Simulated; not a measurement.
```
CELL_PARAMETERS angstrom
      2.24782     0.00000     0.00000
      0.00000     2.24782     0.00000
      0.00000     0.00000     2.24782
ATOMIC_POSITIONS crystal
  Co 0.00000 0.00000 0.00000
```
Starting moments (μB, in the order of the record's atoms Co): 2.0.

Q: Started from parallel moments at a Fermi-Dirac width of 0.03 eV, does a moment survive in PBEsol?

A: Yes: total moment 1.64 μB a cell, absolute 1.69 μB. A nonmagnetic transport calculation would be of the wrong state; other orders weren't tried.

Spin-orbit coupling is left out.

Co (Pm-3m) is not the form stable at room temperature and pressure; it is a metastable, high-pressure, high- or low-temperature or hypothetical form.
